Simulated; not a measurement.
## Cubic perovskite PbTiO3 (cubic high-temperature phase)

Level of theory: LDA (PAW).

Numerical settings: plane-wave cutoff 520 eV, 6×6×6 k mesh, no spin polarisation, scalar-relativistic PAW data made under PBE.

Cell (relaxed at this level):

```xyz
5
Lattice="3.8841 0.0000 0.0000 0.0000 3.8841 0.0000 0.0000 0.0000 3.8841" Properties=species:S:1:pos:R:3 pbc="T T T"
Ti     1.9421     1.9421     1.9421
Pb     0.0000     0.0000     0.0000
O      1.9421     0.0000     1.9421
O      0.0000     1.9421     1.9421
O      1.9421     1.9421     0.0000
```

```
Quantity                                   Result
----------------------------------------  -------
elastic constant C11                      347 GPa
elastic constant C12                      135 GPa
elastic constant C44                      105 GPa
Voigt–Reuss–Hill bulk modulus             206 GPa
polycrystal shear modulus (Hill average)  105 GPa
Young modulus                             270 GPa
Poisson ratio                               0.281
```

Note: the relaxation could not lower the start's symmetry, so the cell can be a saddle point above a distorted one.

Elastic constants are with the ions relaxed.

Spin–orbit coupling is not included; it can shift volumes and moduli of such heavy elements.

Static lattice: no zero-point or thermal effects.

The result took roughly 50 core-seconds.

The program is a first-principles code.
